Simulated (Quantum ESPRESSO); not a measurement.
# Several settings converged on LaAlO3 (P4mm, 5 atoms in the cell)

```yaml
crystal:
  lattice:
    - [3.82905, 0.00000, 0.00000]
    - [0.00000, 3.82905, 0.00000]
    - [0.00000, 0.00000, 3.82905]
  atoms:
    - { symbol: La, position: [0.00000, 0.00000, 0.01306] }
    - { symbol: Al, position: [0.50000, 0.50000, 0.50000] }
    - { symbol: O, position: [0.50000, 0.00000, 0.50000] }
    - { symbol: O, position: [0.00000, 0.50000, 0.50000] }
    - { symbol: O, position: [0.50000, 0.50000, 0.00000] }
```

Base method: PBE, GBRV 1.5 ultrasoft (PBE) pseudopotentials (plane waves; Quantum ESPRESSO 7.5).

Base settings: ecutwfc = 40 Ry; ecutrho = 200 Ry; occupations = smearing; smearing = fd; degauss = 0.00147 Ry; potentials = {La: la_pbe_v1.uspp.F.UPF, Al: al_pbe_v1.uspp.F.UPF, O: o_pbe_v1.2.uspp.F.UPF}; K_POINTS = automatic 3 3 3 0 0 0; conv_thr = 1e-10 Ry.

The count of work is k-points × plane waves × bands × iterations; it is no time. Core times come from one kind of shared machine, to one figure; runs under 30 s give none.

**The cutoff for other potential files**

Level: DFT, PBE, plane waves, PseudoDojo standard norm-conserving (PBE) pseudopotentials.

In this ladder: ecutrho = default; pseudopotentials = {La: La.upf, Al: Al.upf, O: O.upf}.

The second cell is the first with its lattice scaled by 0.98.

The mesh stays at the base's, so the ladder's end is converged at best in this setting alone.

Only quantities that move along the ladder and can be compared are tabulated; the gap is left out on so coarse a mesh.

| ecutwfc | free energy less the last step's (meV/atom) | energy of the compressed cell less the first (meV/atom) | pressure (GPa) | largest difference of a force vector from the last step's (eV/Å) | count of work / last | core time / last (rough) |
|---|---|---|---|---|---|---|
| 50 Ry | 412.49 | 9.13 | -29.41 | 0.018 | 0.10 | – |
| 61 Ry | 83.90 | 13.60 | -10.42 | 0.025 | 0.13 | – |
| 77 Ry | 6.19 | 12.00 | -3.77 | 0.005 | 0.21 | – |
| 94 Ry | 1.01 | 11.87 | -3.04 | 0.000 | 0.28 | 0.4 |
| 110 Ry | 0.70 | 11.86 | -3.02 | 0.000 | 0.35 | – |
| 132 Ry | 0.55 | 11.85 | -3.01 | 0.000 | 0.47 | 0.6 |
| 165 Ry | 0.21 | 11.81 | -3.03 | 0.000 | 0.65 | 0.5 |
| 220 Ry | 0.00 | 11.79 | -3.02 | 0.000 | 1.0 | 1 |

Coarsest ecutwfc that holds the forces within 0.02 eV/Å of the last step, with all finer ones: 77 Ry, at 0.21 of the last step's count of work; the step before is off by 0.025 eV/Å.

Coarsest ecutwfc that holds the free energy within 5 meV/atom of the last step, with all finer ones: 94 Ry, at 0.28 of the last step's count of work and about 0.4 of the last step's time; the step before is off by 6.2 meV/atom.

Coarsest ecutwfc that holds the energy of the compressed cell less the first within 1 meV/atom of the last step, with all finer ones: 77 Ry, at 0.21 of the last step's count of work; the step before is off by 1.8 meV/atom.

The energy difference between the two cells stays within 1 meV/atom of the last step's from 77 Ry on, the total only from 110 Ry on: much of the error is common to both cells and cancels.

At the lowest cutoff the pressure lies 26.4 GPa under the last step's, the usual sign of Pulay stress in an incomplete plane-wave basis.

**The density cutoff**

The second cell is the first with its lattice scaled by 0.98.

The mesh stays at the base's, so the ladder's end is converged at best in this setting alone.

Only quantities that move along the ladder and can be compared are tabulated; the gap is left out on so coarse a mesh.

| ecutrho | free energy less the last step's (meV/atom) | energy of the compressed cell less the first (meV/atom) | pressure (GPa) | core time / last (rough) |
|---|---|---|---|---|
| 80 Ry | -8.15 | 18.95 | -0.99 | – |
| 120 Ry | -0.10 | 18.52 | -1.58 | – |
| 160 Ry | -0.08 | 18.58 | -1.60 | – |
| 200 Ry | 0.08 | 18.76 | -1.59 | – |
| 240 Ry | -0.01 | 18.63 | -1.60 | – |
| 320 Ry | 0.05 | 18.57 | -1.60 | 0.4 |
| 400 Ry | 0.03 | 18.58 | -1.60 | 0.5 |
| 480 Ry | -0.01 | 18.57 | -1.60 | 0.6 |
| 640 Ry | 0.00 | 18.57 | -1.60 | 1 |

Coarsest ecutrho that holds the pressure within 0.1 GPa of the last step, with all finer ones: 120 Ry; the step before is off by 0.61 GPa.

Coarsest ecutrho that holds the free energy within 0.5 meV/atom of the last step, with all finer ones: 120 Ry; the step before is off by 8.1 meV/atom.

The energy difference between the two cells stays within 1 meV/atom of the last step's from 80 Ry on, the total only from 120 Ry on: much of the error is common to both cells and cancels.

**The relaxed cell against the cutoff**

On LaAlO3 (Pm-3m, 5 atoms in the cell): atoms on their sites.

In this ladder: calculation = vc-relax; tprnfor = default; tstress = default. Moved along: ecutrho.

The mesh stays at the base's, so the ladder's end is converged at best in this setting alone.

Only quantities that move along the ladder and can be compared are tabulated.

```tsv
ecutwfc	relaxed volume (Å³/atom)	relaxation steps	core time / last (rough)
20 Ry	9.092	3	0.2
24 Ry	9.919	4	0.2
28 Ry	10.572	3	0.2
34 Ry	11.028	2	0.3
40 Ry	11.128	2	0.3
48 Ry	11.116	2	0.6
60 Ry	11.123	2	0.7
80 Ry	11.120	2	1
```

Coarsest ecutwfc that holds the relaxed volume within 0.011 Å³/atom of the last step, with all finer ones: 40 Ry, at about 0.3 of the last step's time; the step before is off by 0.092 Å³/atom.

At the lowest cutoff the cell relaxes to a volume 18 % smaller than at the highest.

On the base run: the starting cell has typed, rounded lattice constants, without a prior relaxation at this level. Its lattice was rescaled by up to half a per cent. One atom was moved a little off its site on purpose.
